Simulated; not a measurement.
```xyz
32
Lattice="3.0078 0.0000 0.0000 0.0000 3.0078 0.0000 0.0000 0.0000 34.1626" Properties=species:S:1:pos:R:3 pbc="T T T"
Mg     0.0000     0.0000     0.0415
O      1.5039     1.5039     0.0476
Mg     1.5039     1.5039     2.1737
O      0.0000     0.0000     2.1733
Mg     0.0000     0.0000     4.3001
O      1.5039     1.5039     4.3002
Mg     1.5039     1.5039     6.4268
O      0.0000     0.0000     6.4268
Mg     0.0000     0.0000     8.5534
O      1.5039     1.5039     8.5535
Mg     1.5039     1.5039    10.6801
O      0.0000     0.0000    10.6801
Mg     0.0000     0.0000    12.8067
O      1.5039     1.5039    12.8067
Mg     1.5039     1.5039    14.9334
O      0.0000     0.0000    14.9334
Mg     0.0000     0.0000    17.0600
O      1.5039     1.5039    17.0600
Mg     1.5039     1.5039    19.1867
O      0.0000     0.0000    19.1866
Mg     0.0000     0.0000    21.3131
O      1.5039     1.5039    21.3136
Mg     1.5039     1.5039    23.4453
O      0.0000     0.0000    23.4392
Ti     0.0000     0.0000    25.7169
N      1.5039     1.5039    25.6127
Ti     1.5039     1.5039    27.7767
N      0.0000     0.0000    27.7592
Ti     0.0000     0.0000    29.8728
N      1.5039     1.5039    29.8903
Ti     1.5039     1.5039    31.9325
N      0.0000     0.0000    32.0367
```

These are PBE (plane waves to 420 eV, PAW) values and carry that method's errors. Spin–orbit coupling is left out; the runs are not spin-polarised. Its k-point mesh 12×12×1, Fermi–Dirac width 0.05 eV.

**Question.** This cell holds two materials in layers. Name them, and give its band alignment.

**Answer.** A (001) superlattice of 12 layers of MgO and 4 of TiN (both in the rock salt type), in-plane lattice that of MgO; the cell holds Mg12O12Ti4N4. TiN is a metal, and barriers are from its Fermi level to the edges of the other layer.
- hole barrier (PBE) = 3.40 eV
- electron barrier (PBE) = 1.06 eV
